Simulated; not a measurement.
The reference is HgTe in the zinc blende structure (space group F-43m, No. 216).

```
HgTe
1.0
    0.00000     3.25489     3.25489
    3.25489     0.00000     3.25489
    3.25489     3.25489     0.00000
Hg Te
1 1
Direct
  0.00000   0.00000   0.00000
  0.25000   0.25000   0.25000
```

Method: PBEsol, without spin-orbit coupling.

Before the change:

- Pressure: 0.0 GPa
- Band gap: zero

It is then changed as follows: an isotropic linear strain of −3.00 %; the atoms relax in the strained cell.

Q: How does this affect the energy relative to the base, pressure and band gap?

A: The energy goes up by 42 meV/atom; the pressure goes from zero to 4.9 GPa; the band gap remains zero.

A case with no gap was solved on a k-mesh chosen for an insulator, which is coarse for it. With Hg and Te present, leaving out spin-orbit coupling can change the band edges. No phonon test of stability was made. The final runs are not spin-polarised. The zero gap is a property of the material: HgTe is a semimetal with inverted bands, and its cubic symmetry, which isotropic strain keeps, holds the highest filled and lowest empty levels together at Γ.
